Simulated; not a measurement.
The reference is CuI in the zinc blende structure (space group F-43m, No. 216).

Level of theory: PBE (PAW, scalar-relativistic without spin-orbit coupling).

Measured: lattice parameter a 6.053 Å (temperature not stated; as listed in arXiv:2305.18931).

Knowing the measured values, estimate what each level computes.


```csv
level,lattice parameter a
PBE,6.079 Å
```

Computed minus measured — lattice parameter a: PBE +0.4 %. Measured values not marked as corrected hold thermal and zero-point effects that the static-lattice runs lack.

Whether these cells are dynamically stable was not tested. The final runs are not spin-polarised.
